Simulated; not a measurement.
The parent structure is GaSb in the zinc blende structure (space group F-43m, No. 216; a = 6.2134 Å). Axes: x, y, z lie along the cube axes.

Level of theory: PBE/PAW, no SOC.

Strains are applied to the cell and any free atomic positions relax; under biaxial strain the out-of-plane vector relaxes too.

One change was made to it. Results:

The pressure (mean of the normal stresses, compression positive) goes from zero to 0.6 GPa; the energy rises by 1.4 meV/atom; the volume per atom falls by 0.39 Å³ to 29.60 Å³.

Question: Which change produced these results?
A. biaxial strain +0.42 %, plane normal [111], relaxed out of plane
B. biaxial strain −2.08 %, plane normal [111], relaxed out of plane
C. biaxial strain +1.25 %, plane normal [111], relaxed out of plane
D. biaxial strain −0.83 %, plane normal [111], relaxed out of plane

Answer: D, biaxial strain −0.83 %, plane normal [111], relaxed out of plane. For comparison, the pressure in the other runs: biaxial strain +1.25 %, plane normal [111], relaxed out of plane gives -0.8 GPa; biaxial strain +0.42 %, plane normal [111], relaxed out of plane gives -0.3 GPa; biaxial strain −2.08 %, plane normal [111], relaxed out of plane gives 1.6 GPa.

Stability against distortions was not tested. All final runs are without spin polarisation. Gaps under 0.05 eV, about the width of the smearing, are given as zero.
